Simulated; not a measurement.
# PbTiO3, alloy series

Base system: PbTiO₃ in the cubic perovskite structure (space group Pm-3m, No. 221).

```yaml
crystal:
  lattice:
    - [3.96644, 0.00000, 0.00000]
    - [0.00000, 3.96644, 0.00000]
    - [0.00000, 0.00000, 3.96644]
  atoms:
    - { symbol: Pb, position: [0.00000, 0.00000, 0.00000] }
    - { symbol: Ti, position: [0.50000, 0.50000, 0.50000] }
    - { symbol: O, position: [0.00000, 0.50000, 0.50000] }
    - { symbol: O, position: [0.50000, 0.50000, 0.00000] }
    - { symbol: O, position: [0.50000, 0.00000, 0.50000] }
```

The other end (x = 1) is TiPbS3 in the cubic perovskite structure (space group Pm-3m, No. 221; a hypothetical phase, not in the database extracts checked): 21.76 Å³/atom, gap zero; this end may not be an ambient phase.

S replaces a fraction x of O; each row is one arrangement (x, atoms in the cell, starting space group or random), fully relaxed.

Calculations: PBE, PAW, 420 eV (spin-orbit coupling left out).

Problem. Only one of these keeps a band gap. Which?
(A) x(S) = 0.667, 10 atoms, P4/mmm
(B) x(S) = 0.333, 10 atoms, Pmma
(C) x(S) = 0.667, 10 atoms, Pmma

Solution. B, x(S) = 0.333, 10 atoms, Pmma. Computed: x(S) = 0.333, 10 atoms, Pmma: 0.36 eV; x(S) = 0.667, 10 atoms, P4/mmm: zero; x(S) = 0.667, 10 atoms, Pmma: zero

Each cell is one ordered arrangement of few atoms, which overstates ordering effects compared with a random alloy. Spin-orbit coupling, missing from the scalar runs, can matter with Pb. Whether these cells are dynamically stable was not tested. No Hubbard U is applied, and correlation can decide whether such a compound is a metal. The final runs are not spin-polarised. Many cubic perovskites are stable only at high temperature; tilts and polar distortions were not tested. Under x(S) = 0.333, 10 atoms, Pmma the cell changed shape so far that it is another structure. This is not the structure that PbTiO3 has at room temperature and ambient pressure. A zero or small gap of TiPbS3 can be the functional's error rather than a property of the material.
